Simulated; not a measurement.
Antiferromagnetic (type II) rock-salt FeO, treated with PBE (hard PAW).

Numerical settings: plane-wave cutoff 930 eV, 16×16×16 k mesh, Fermi–Dirac smearing 0.05 eV, magnetic order afm2, spin-polarised with opposed moments.

Computed at the level's own relaxed cell.

Task: Give the computed volume per atom, magnetic moment (largest site, within a sphere) and equilibrium lattice constant a (pseudo-cubic).

Result: 
volume per atom: 9.71 Å³/atom
magnetic moment (largest site, within a sphere): 3.28 μB
equilibrium lattice constant a (pseudo-cubic): 4.266 Å

The run finds no gap.

Measured, for comparison: equilibrium volume per atom 10.18 Å³/atom, lattice constant a 4.334 Å (temperature not stated, extrapolated to stoichiometric FeO, cubic cell; as tabulated in Kolorenč and Mitas (2008), arXiv:0712.3610). Computed (rounded) less measured: equilibrium volume per atom -4.6 %, lattice constant a -1.6 %.

Moments are spin moments.

The computed numbers hold no vibrational or temperature effects.
